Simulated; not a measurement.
Base system: MoSe₂ in the 2H-MoS2 type structure (space group P6_3/mmc, No. 194; a = 3.277 Å, c = 12.731 Å; layered, stacked along the Cartesian z axis).

Method: PBE-D3(BJ) (plane waves to 420 eV, PAW, scalar-relativistic without spin-orbit coupling), earlier PAW set.

Free-standing slabs (3 atom(s) a layer) normal to the stacking axis with 15 Å of vacuum; in-plane cell relaxed.

One change was made to it. Results:

```json
[
 {"quantity": "band gap", "base": "0.74 eV", "after": "1.10 eV"},
 {"quantity": "hole mass (in plane)", "base": "–", "after": "1.3 mₑ (at Γ)"},
 {"quantity": "excess energy per area of both faces (slab less bulk energy over the cell's area: twice a surface energy)", "base": "–", "after": "0.58 J/m²"}
]
```

What was done to the base?
A) 1 layer
B) 3 layers
C) 4 layers
D) 2 layers

D, 2 layers. For comparison, the band gap in the other runs: 3 layers gives 0.92 eV; 1 layer gives 1.55 eV; 4 layers gives 0.85 eV.

Slab and bulk use different k-meshes, which limits the precision of the excess energy. Effective masses come from finite differences of ±0.01 Å⁻¹. Whether these cells are dynamically stable was not tested.

The program is an electronic-structure code.
